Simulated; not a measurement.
InP under a change: x(Al) = 0.5, 8 atoms, I-42d

Take InP in the zinc blende structure (space group F-43m, No. 216; a = 5.9070 Å) as the base.

The other end (x = 1) is AlP in the zinc blende structure (space group F-43m, No. 216): 20.56 Å³/atom, gap 1.93 eV.

Modification: Al replaces 50.0 % of the In, ordered in a cell of 8 atoms (starting symmetry I-42d) and fully relaxed.

The values are results of r2SCAN, no SOC, not measurements. Γ-centred 8×8×8 mesh, Fermi–Dirac width 0.05 eV, for the changed cell.

```csv
quantity,base,changed,shift
volume per atom,25.76 Å³,22.93 Å³,-2.839 Å³
density,4.70 g/cm³,3.69 g/cm³,-1.01 g/cm³
shortest interatomic distance,4.834 bohr,4.486 bohr,-0.348 bohr
band gap,1.03 eV,2.00 eV,+0.97 eV
"gap character (in this cell's own zone, which can be folded)",direct at Γ,direct at Γ,–
electron mass,0.074 mₑ (at Γ),"1.3 mₑ along c, 0.25 mₑ across (at Γ)",–
hole mass,–,"0.16 mₑ along c, 0.51 mₑ across (at Γ)",–
"valence-band top at Γ (three highest levels, from the VBM)","0.00, 0.00, 0.00 eV","0.00, -0.03, -0.03 eV",–
mixing energy,–,0 meV/atom,–
deviation of the volume from the linear (Vegard-type) interpolation,–,-1.0 %,–
"bowing parameter b of this ordering, from Eg = [1−x] Eg[0] + x Eg[1] − b x [1−x]",–,-2.1 eV,–
mean first-shell distances,–,"In–P 2.553 Å (end compound 2.558 Å), Al–P 2.374 Å (end compound 2.372 Å)",–
```

Each cell is one ordered arrangement of few atoms, which overstates ordering effects compared with a random alloy. Effective masses come from finite differences of ±0.01 Å⁻¹. Stability against distortions was not tested. Labels are those of the standard path for the cell's own space group.
